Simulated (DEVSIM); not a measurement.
Device: InP n-i-p diode, at 350 K.

| layer (left to right) | material | thickness (μm) | Nd (cm⁻³) | Na (cm⁻³) | τn (s) | τp (s) |
|---|---|---|---|---|---|---|
| 1 | InP | 0.100 | 2.4e17 | - | 6.8e-8 | 6.8e-8 |
| 2 | InP | 39.0 | - | 5e13 | 6.8e-8 | 6.8e-8 |
| 3 | InP | 0.280 | - | 1.7e17 | 6.8e-8 | 6.8e-8 |

Left contact: ohmic. Right contact: ohmic. Voltage is applied to the left contact. Recombination: SRH at mid-gap, Auger. Mobility is μmin + (μ − μmin)/(1 + (N/Nref)^α).

Constants are typed, rounded textbook-type inputs, not results; the design itself was drawn at random and stands for no fabricated device. Values at 300 K; Nc and Nv go as T^1.5, mobilities as T to minus their exponent, the gap by Varshni's rule with the affinity fixed.

| parameter | InP |
|---|---|
| gap (eV) | 1.344 |
| affinity (eV) | 4.38 |
| permittivity | 12.5 |
| Nc (cm⁻³) | 5.7e17 |
| Nv (cm⁻³) | 1.1e19 |
| μn (cm²/Vs) | 5200 |
| μp (cm²/Vs) | 170 |
| μn,min | 400 |
| μp,min | 10 |
| Nref,n | 3e17 |
| Nref,p | 4.9e17 |
| αn | 0.47 |
| αp | 0.62 |
| T exponent of μn | 2 |
| T exponent of μp | 2 |
| Cn (cm⁶/s) | 9e-31 |
| Cp (cm⁶/s) | 9e-31 |
| Varshni α (eV/K) | 0.000363 |
| Varshni β (K) | 162 |

Simulated with DEVSIM: 1D drift-diffusion, Boltzmann statistics, complete ionisation; no tunnelling, impact ionisation, image-force lowering or self-heating.

Base results: dark forward voltage at 1 A/cm² (V) 0.880; potential step across the device at zero bias (V) 1.162.

Problem. What follows from this one change: doping Nd of layer 1 2.4e+17 → 7.2e+16 cm^-3?

Solution. dark forward voltage at 1 A/cm² little changed (0.882 V); potential step across the device at zero bias 1.162 → 1.126 V.

Problem. What follows from this one change: minority lifetime in layer 2 6.8e-08 → 2e-09 s?

Solution. dark forward voltage at 1 A/cm² 0.880 → 1.237 V; potential step across the device at zero bias little changed (1.162 V).

Problem. What follows from this one change: doping Na of layer 2 5e+13 → 1.5e+15 cm^-3?

Solution. dark forward voltage at 1 A/cm² 0.880 → 0.839 V; potential step across the device at zero bias little changed (1.162 V).

Problem. What follows from this one change: thickness of layer 2 39 → 66 μm?

Solution. dark forward voltage at 1 A/cm² 0.880 → 1.182 V; potential step across the device at zero bias little changed (1.162 V).
